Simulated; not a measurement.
Structure of amorphous Al$_{28}$O$_{44}$Ti (periodic cell): The frame is taken from the quench, at a set temperature of 300 K (mean kinetic temperature of the stretch 308 K), run with the CHGNet potential and a short-range wall. O atoms were pushed apart under 1.9 Å during the dynamics, to hinder bonds among them. The volume is set by the preparation, not predicted. It is a model cell: composition and starting density were chosen by hand, and all elements were melted together. The stretch lasted under a few ps.

```
CELL_PARAMETERS angstrom
      9.29475     0.00000     0.00000
      0.00000     9.29475     0.00000
      0.00000     0.00000     9.29475
ATOMIC_POSITIONS crystal
  Al 0.80858 0.67836 0.75946
  Al 0.32941 0.16680 0.19422
  Al 0.99018 0.18710 0.00062
  Al 0.12846 0.58091 0.56239
  Al 0.38656 0.74331 0.40100
  Al 0.78088 0.68596 0.43285
  Al 0.34456 0.70408 0.83126
  Al 0.89078 0.89752 0.18888
  Al 0.66560 0.21643 0.12385
  Al 0.03719 0.89285 0.51439
  Al 0.61955 0.69194 0.02363
  Al 0.21305 0.51594 0.22388
  Al 0.32766 0.84231 0.13276
  Al 0.08766 0.13279 0.34152
  Al 0.29903 0.96278 0.65480
  Al 0.53130 0.44692 0.33014
  Al 0.12462 0.46035 0.82597
  Al 0.26267 0.18725 0.83915
  Al 0.69227 0.40610 0.61718
  Al 0.80134 0.95286 0.82316
  Al 0.07317 0.86856 0.91147
  Al 0.97961 0.24598 0.61033
  Al 0.60403 0.94675 0.25390
  Al 0.59359 0.89387 0.60196
  Al 0.95740 0.58626 0.06864
  Al 0.86764 0.40169 0.32082
  Al 0.76472 0.41275 0.90359
  Al 0.42312 0.38822 0.97513
  O  0.51049 0.91116 0.42751
  O  0.31951 0.37798 0.79872
  O  0.94387 0.54161 0.86603
  O  0.34152 0.20190 0.00353
  O  0.94359 0.25405 0.40992
  O  0.46959 0.58356 0.93335
  O  0.38080 0.41934 0.20326
  O  0.80847 0.29225 0.70241
  O  0.72839 0.76639 0.60415
  O  0.75771 0.80133 0.28319
  O  0.95205 0.82593 0.76414
  O  0.00202 0.95888 0.33151
  O  0.75489 0.03576 0.17670
  O  0.97383 0.70224 0.49001
  O  0.51760 0.36192 0.52504
  O  0.09439 0.40342 0.62657
  O  0.26939 0.53292 0.43961
  O  0.11575 0.19048 0.16634
  O  0.51528 0.12812 0.21861
  O  0.00573 0.51118 0.25139
  O  0.71118 0.79494 0.89565
  O  0.26931 0.23330 0.39053
  O  0.27909 0.70015 0.24835
  O  0.22393 0.83916 0.52781
  O  0.07327 0.07759 0.56896
  O  0.68041 0.35645 0.26579
  O  0.84200 0.29425 0.04371
  O  0.98152 0.77451 0.06960
  O  0.55024 0.63215 0.37632
  O  0.36749 0.14946 0.65860
  O  0.77731 0.49759 0.47357
  O  0.67026 0.02449 0.70953
  O  0.24500 0.80101 0.96802
  O  0.75362 0.56055 0.05773
  O  0.14906 0.49795 0.03074
  O  0.43841 0.83998 0.71320
  O  0.27403 0.98459 0.23445
  O  0.60171 0.31765 0.96782
  O  0.67930 0.52794 0.76700
  O  0.93737 0.01566 0.95483
  O  0.51646 0.82994 0.11900
  O  0.19501 0.62681 0.73792
  O  0.18787 0.00504 0.80941
  O  0.08171 0.26970 0.85440
  Ti 0.32924 0.32479 0.55478
```

The numbers are results of PBE, scalar-relativistic without spin-orbit coupling (plane waves to 420 eV, PAW), not measurements. Sampling: the zone centre alone; Fermi-Dirac width 0.02 eV; no spin polarisation.

Task: What static pressure (without the ions' kinetic part) does the frame have on this sampling and cutoff?

Result: -1.36 GPa

Task: Which atoms bear the largest forces, and how large is the r.m.s. force component?

Result: Al3 (3.19 eV/Å along [0.54, 0.54, 0.65]), Al4 (2.38 eV/Å along [-0.17, 0.80, -0.58]), O46 (2.35 eV/Å along [-0.57, 0.26, -0.78]), O36 (1.95 eV/Å along [0.90, -0.41, 0.12]), O34 (1.93 eV/Å along [-0.43, 0.83, 0.36]), Al17 (1.87 eV/Å along [0.32, -0.06, 0.95]), O35 (1.78 eV/Å along [0.63, -0.52, -0.57]), O37 (1.74 eV/Å along [0.15, -0.65, -0.75]). The r.m.s. component is 0.73 eV/Å.
